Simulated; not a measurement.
Subject: the formation energy of V_Pd in Pd (fcc, Fm-3m). Reaction: 31 Pd (fcc) → cell A.

A: a supercell of 32 sites of Pd (fcc, Fm-3m) with one empty Pd site amid 12 Pd; spin state with PBE: run without spin.

Method: PAW, neutral cells at 0 K with nuclei at rest, on structures from PBE. The program runs with its default PAW set. Other levels take these structures. The lattices are those relaxed with PBE, so at other levels the solids are strained. For LDA and PBEsol, which prefer a smaller Pd lattice, the crystal is stretched, and at fixed cell size this raises the vacancy's energy well above what they give on their own lattices. For RPBE, which prefers a larger one, it is lowered. Larger cells are relaxed from a start prepared with the learned potential CHGNet, on a coarser mesh till forces fall under 0.03 eV/Å, which some starts already meet. A dispersion term (D3(BJ), or D4 for r2SCAN) was computed beside these levels and is taken off wherever the name lacks it. Mesh and cell size may move defect energies by 0.1 eV or more. Cell A has symmetry Pm-3m and got no random move, so less symmetric positions, which may lie lower, weren't tried.

Measured vacancy formation enthalpy: 1.85 eV (as tabulated in arXiv:mtrl-th/9602003). It comes from high temperatures and an isolated vacancy, so it sets the scale and ranks no level.

Question: What do the levels (PBE, LDA, PBEsol, RPBE, r2SCAN) give beside the measured value?

Answer: 
```json
[
 {"Method": "PBE", "computed (eV)": "1.25", "computed less measured": "-0.60"},
 {"Method": "LDA", "computed (eV)": "2.03", "computed less measured": "0.18"},
 {"Method": "PBEsol", "computed (eV)": "1.79", "computed less measured": "-0.06"},
 {"Method": "RPBE", "computed (eV)": "0.99", "computed less measured": "-0.86"},
 {"Method": "r2SCAN", "computed (eV)": "1.42", "computed less measured": "-0.43"}
]
```

The levels span 1.04 eV, from RPBE (0.99) to LDA (2.03). Part of this span is strain from the shared PBE lattice, so the closeness of LDA and PBEsol to the measured value doesn't show that they describe the vacancy well.
